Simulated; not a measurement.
The reference is ZrO2 in the fluorite structure (space group Fm-3m, No. 225).

```xyz
3
Lattice="0.0000 2.5579 2.5579 2.5579 0.0000 2.5579 2.5579 2.5579 0.0000" Properties=species:S:1:pos:R:3 pbc="T T T"
Zr     0.0000     0.0000     0.0000
O      1.2790     1.2790     1.2790
O      3.8369     3.8369     3.8369
```

The other end (x = 1) is HfO2 in the fluorite structure (space group Fm-3m, No. 225): 11.04 Å³/atom, gap 3.75 eV; this end may not be an ambient phase.

Method: Kohn–Sham DFT with the PBE functional, run with PAW and 420 eV plane waves, no spin-orbit coupling.

Hf replaces a fraction x of Zr; each row is one arrangement (x, atoms in the cell, starting space group or random), fully relaxed.

One change was made to it. Results:

```tsv
quantity	base	after
mean first-shell distances	–	Zr–O 2.215 Å (end compound 2.215 Å), Hf–O 2.208 Å (end compound 2.207 Å)
band gap	3.32 eV	3.50 eV
gap character (in this cell's own zone, which can be folded)	–	indirect, M → Γ
volume per atom	11.16 Å³	11.08 Å³
```

**Question.** What was done to the base?
A. x(Hf) = 0.333, 9 atoms, I4/mmm
B. x(Hf) = 0.75, 12 atoms, I4/mmm
C. x(Hf) = 0.75, 12 atoms, Pm-3m
D. x(Hf) = 0.667, 9 atoms, P-3m1

**Answer.** D, x(Hf) = 0.667, 9 atoms, P-3m1. For comparison, the band gap in the other runs: x(Hf) = 0.75, 12 atoms, Pm-3m gives 3.39 eV; x(Hf) = 0.333, 9 atoms, I4/mmm gives 3.36 eV; x(Hf) = 0.75, 12 atoms, I4/mmm gives 3.45 eV.

Each cell is one ordered arrangement of few atoms, which overstates ordering effects compared with a random alloy. Spin-orbit coupling, missing from the scalar runs, can matter with Hf. No phonon test of stability was made. This is not the structure that ZrO2 has at room temperature and ambient pressure. This is not the structure that HfO2 has at room temperature and ambient pressure. Labels are those of the standard path for the cell's own space group.
